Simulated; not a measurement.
Step 1 of the relaxation of Se on the C site in 6H silicon carbide, charge +2: positions (Å) and forces (eV/Å). Method: PBE, PAW (plane waves to 420 eV). 2×2×1 shifted k-points, no spin polarisation. The relaxation began from the geometry relaxed at this charge on fewer k-points. Other starts of this defect can end lower.

```
144
Lattice="9.2849 0.0000 0.0000 0.0000 10.7213 0.0000 0.0000 0.0000 15.1865" Properties=species:S:1:pos:R:3:forces:R:3 pbc="T T T"
Si    -0.0007     0.0009     7.5771   -0.0002   -0.0410    0.0301
Si    -0.0007    -0.3508    15.3085    0.0003    0.0472    0.0501
Si    -0.0007     1.7792     2.5375   -0.0008   -0.0482   -0.0009
Si    -0.0008     1.7912    12.2567    0.0019    0.0629    0.0085
Si    -0.0007     3.5766     5.0632    0.0000   -0.0514    0.0309
Si    -0.0007     3.6107    10.0571   -0.0005    0.0454    0.0311
Si     1.5487     0.8892     5.0642   -0.0099   -0.0532    0.0319
Si     1.5696     0.8855    10.0567   -0.0022    0.0507    0.0320
Si     1.5492     2.6869     7.5765   -0.0020   -0.0369    0.0257
Si     1.8151     2.8477    15.3069    0.0515   -0.0035    0.0144
Si     1.5522     4.4889     2.5701   -0.0013   -0.0377    0.0313
Si     1.5622     4.4799    12.6304   -0.0152    0.0382    0.0438
C     -0.0008    -0.0449     1.9481    0.0006    0.0863   -0.0085
C     -0.0007     0.0065     9.4835   -0.0001   -0.0737   -0.0370
C     -0.0007     1.7812     4.4224    0.0001    0.0581   -0.0282
Se    -0.0006     1.7688    14.5165   -0.0033    0.0797    0.0814
C     -0.0007     3.5772     6.9550   -0.0002    0.0388   -0.0206
C     -0.0008     3.6147    11.9698    0.0000   -0.0314   -0.0280
C      1.5469     0.8945     6.9558    0.0029    0.0387   -0.0219
C      1.5733     0.8802    11.9681    0.0663   -0.0690   -0.0211
C      1.5699     2.6891     1.9479    0.0193    0.0447   -0.0086
C      1.5484     2.6914     9.4831    0.0076   -0.0689   -0.0281
C      1.5489     4.4689     4.4472    0.0031    0.0530   -0.0358
C      1.5666     4.5131    14.5473    0.0143   -0.0183   -0.0317
Si    -0.0007     5.3752     7.5754    0.0000   -0.0401    0.0245
Si    -0.0008     5.3688    15.2084    0.0003    0.0161    0.0215
Si    -0.0008     7.1418     2.5463    0.0003   -0.0422    0.0305
Si    -0.0008     7.1434    12.6469   -0.0001    0.0491    0.0385
Si    -0.0008     8.9279     5.0707    0.0004   -0.0501    0.0310
Si    -0.0007     8.9367    10.1103   -0.0003    0.0476    0.0338
Si     1.5492     6.2599     5.0691   -0.0023   -0.0478    0.0323
Si     1.5498     6.2661    10.1125   -0.0033    0.0428    0.0339
Si     1.5485     8.0463     7.5908   -0.0020   -0.0350    0.0261
Si     1.5710     7.9899    15.1918    0.0065    0.0454    0.0245
Si     1.5660     9.8006     2.5707    0.0032   -0.0469    0.0262
Si     1.5457     9.8093    12.6307   -0.0081    0.0574    0.0451
C     -0.0008     5.3490     1.9174    0.0005    0.0651   -0.0242
C     -0.0007     5.3906     9.4766   -0.0002   -0.0668   -0.0258
C     -0.0007     7.1429     4.4358   -0.0004    0.0562   -0.0360
C     -0.0007     7.1395    14.5533    0.0001   -0.0359   -0.0279
C     -0.0007     8.9331     6.9616   -0.0001    0.0371   -0.0235
C     -0.0008     8.9343    12.0181    0.0004   -0.0630   -0.0449
C      1.5496     6.2600     6.9591    0.0038    0.0361   -0.0214
C      1.5477     6.2629    12.0200    0.0007   -0.0549   -0.0458
C      1.5498     8.0239     1.9077    0.0113    0.0677   -0.0297
C      1.5489     8.0536     9.4966    0.0043   -0.0679   -0.0304
C      1.5504     9.8170     4.4484    0.0076    0.0602   -0.0356
C      1.5722     9.7795    14.5474    0.0640   -0.0319   -0.0326
Si     3.0998    -0.0007     7.5760   -0.0020   -0.0401    0.0211
Si     3.0996    -0.0112    15.2088   -0.0142    0.0146    0.0345
Si     3.1124     1.7707     2.5707   -0.0226   -0.0426    0.0315
Si     3.1026     1.7987    12.6296   -0.0174    0.0483    0.0179
Si     3.0977     3.5753     5.0691   -0.0038   -0.0459    0.0310
Si     3.0965     3.5833    10.1084   -0.0054    0.0430    0.0313
Si     4.6417     0.8881     5.0728   -0.0003   -0.0521    0.0292
Si     4.6417     0.8999    10.1079    0.0002    0.0483    0.0307
Si     4.6417     2.6850     7.5883    0.0002   -0.0333    0.0260
Si     4.6417     2.6708    15.1888    0.0000    0.1526    0.0951
Si     4.6417     4.4627     2.5438   -0.0003   -0.0322    0.0318
Si     4.6416     4.4738    12.6445    0.0003    0.0526    0.0226
C      3.0906    -0.0085     1.9186    0.0054    0.0670   -0.0329
C      3.1075     0.0004     9.4762    0.0212   -0.0694   -0.0260
C      3.0976     1.7811     4.4475    0.0066    0.0594   -0.0439
C      3.1192     1.7825    14.5477   -0.0373   -0.1098   -0.0888
C      3.0963     3.5772     6.9598    0.0053    0.0373   -0.0238
C      3.0955     3.5804    12.0172    0.0133   -0.0541   -0.0450
C      4.6417     0.8962     6.9579    0.0000    0.0386   -0.0179
C      4.6417     0.8987    12.0192    0.0000   -0.0542   -0.0512
C      4.6417     2.6671     1.9078    0.0008    0.0891   -0.0453
C      4.6417     2.6893     9.4948   -0.0005   -0.0676   -0.0338
C      4.6417     4.4616     4.4332    0.0001    0.0565   -0.0410
C      4.6416     4.4606    14.5511    0.0009   -0.0466   -0.0157
Si     3.0948     5.3668     7.5894   -0.0020   -0.0355    0.0269
Si     3.1239     5.3939    15.1904   -0.0148    0.0385    0.0331
Si     3.1013     7.1429     2.5444   -0.0009   -0.0402    0.0324
Si     3.0998     7.1509    12.6406   -0.0006    0.0513    0.0366
Si     3.0993     8.9276     5.0703   -0.0031   -0.0508    0.0310
Si     3.0985     8.9372    10.1136   -0.0021    0.0416    0.0311
Si     4.6417     6.2518     5.0656   -0.0002   -0.0476    0.0322
Si     4.6417     6.2583    10.1161   -0.0001    0.0450    0.0287
Si     4.6417     8.0416     7.5918    0.0001   -0.0378    0.0257
Si     4.6417     8.0539    15.1910   -0.0001    0.0368    0.0313
Si     4.6417     9.8175     2.5478   -0.0001   -0.0394    0.0319
Si     4.6417     9.8328    12.6492    0.0000    0.0289    0.0263
C      3.0982     5.3550     1.9059    0.0036    0.0628   -0.0279
C      3.0936     5.3707     9.4954    0.0027   -0.0638   -0.0323
C      3.0965     7.1420     4.4342    0.0037    0.0572   -0.0404
C      3.1151     7.1517    14.5427    0.0171   -0.0371   -0.0278
C      3.0966     8.9319     6.9600    0.0027    0.0370   -0.0196
C      3.0978     8.9424    12.0200    0.0142   -0.0600   -0.0423
C      4.6417     6.2542     6.9599   -0.0001    0.0391   -0.0220
C      4.6416     6.2583    12.0190    0.0005   -0.0574   -0.0392
C      4.6417     8.0366     1.9056   -0.0003    0.0581   -0.0312
C      4.6417     8.0459     9.4972    0.0002   -0.0675   -0.0294
C      4.6417     9.8226     4.4378    0.0002    0.0551   -0.0398
C      4.6417     9.8410    14.5530   -0.0001   -0.0483   -0.0156
Si     6.1836    -0.0008     7.5760    0.0025   -0.0394    0.0212
Si     6.1838    -0.0111    15.2088    0.0143    0.0127    0.0347
Si     6.1710     1.7707     2.5707    0.0221   -0.0423    0.0312
Si     6.1808     1.7987    12.6295    0.0171    0.0484    0.0182
Si     6.1856     3.5753     5.0691    0.0040   -0.0459    0.0314
Si     6.1870     3.5833    10.1084    0.0058    0.0429    0.0315
Si     7.7347     0.8892     5.0642    0.0094   -0.0528    0.0319
Si     7.7138     0.8855    10.0567    0.0011    0.0507    0.0316
Si     7.7342     2.6869     7.5764    0.0019   -0.0369    0.0259
Si     7.4683     2.8477    15.3072   -0.0482   -0.0044    0.0102
Si     7.7311     4.4890     2.5701    0.0010   -0.0385    0.0315
Si     7.7212     4.4798    12.6304    0.0155    0.0394    0.0437
C      6.1928    -0.0085     1.9186   -0.0059    0.0670   -0.0324
C      6.1759     0.0004     9.4762   -0.0210   -0.0696   -0.0252
C      6.1857     1.7811     4.4475   -0.0062    0.0593   -0.0440
C      6.1644     1.7825    14.5477    0.0351   -0.1095   -0.0882
C      6.1872     3.5772     6.9598   -0.0054    0.0372   -0.0239
C      6.1879     3.5804    12.0172   -0.0133   -0.0544   -0.0455
C      7.7365     0.8945     6.9557   -0.0033    0.0386   -0.0217
C      7.7100     0.8802    11.9681   -0.0669   -0.0700   -0.0211
C      7.7134     2.6892     1.9481   -0.0180    0.0444   -0.0079
C      7.7351     2.6914     9.4831   -0.0080   -0.0690   -0.0279
C      7.7344     4.4690     4.4473   -0.0030    0.0528   -0.0362
C      7.7166     4.5130    14.5473   -0.0134   -0.0187   -0.0316
Si     6.1886     5.3668     7.5893    0.0022   -0.0355    0.0270
Si     6.1595     5.3940    15.1903    0.0135    0.0385    0.0331
Si     6.1821     7.1430     2.5444    0.0007   -0.0404    0.0322
Si     6.1835     7.1509    12.6406    0.0006    0.0515    0.0367
Si     6.1840     8.9276     5.0703    0.0029   -0.0506    0.0310
Si     6.1850     8.9373    10.1136    0.0017    0.0420    0.0305
Si     7.7342     6.2599     5.0691    0.0027   -0.0476    0.0322
Si     7.7336     6.2661    10.1125    0.0034    0.0430    0.0337
Si     7.7348     8.0463     7.5908    0.0020   -0.0348    0.0261
Si     7.7125     7.9900    15.1918   -0.0078    0.0451    0.0241
Si     7.7173     9.8006     2.5707   -0.0033   -0.0469    0.0263
Si     7.7377     9.8093    12.6308    0.0072    0.0579    0.0437
C      6.1851     5.3551     1.9058   -0.0029    0.0628   -0.0274
C      6.1899     5.3707     9.4954   -0.0032   -0.0640   -0.0319
C      6.1869     7.1420     4.4341   -0.0037    0.0570   -0.0400
C      6.1684     7.1518    14.5427   -0.0168   -0.0373   -0.0276
C      6.1868     8.9319     6.9600   -0.0027    0.0367   -0.0192
C      6.1856     8.9424    12.0200   -0.0134   -0.0601   -0.0419
C      7.7338     6.2600     6.9591   -0.0040    0.0358   -0.0211
C      7.7357     6.2629    12.0201   -0.0003   -0.0556   -0.0462
C      7.7335     8.0240     1.9077   -0.0112    0.0673   -0.0294
C      7.7345     8.0536     9.4966   -0.0037   -0.0682   -0.0300
C      7.7329     9.8170     4.4483   -0.0072    0.0597   -0.0354
C      7.7112     9.7796    14.5474   -0.0641   -0.0326   -0.0317
```

The cell's energy here lies 0.013 eV above the relaxed end, reached after 3 steps.
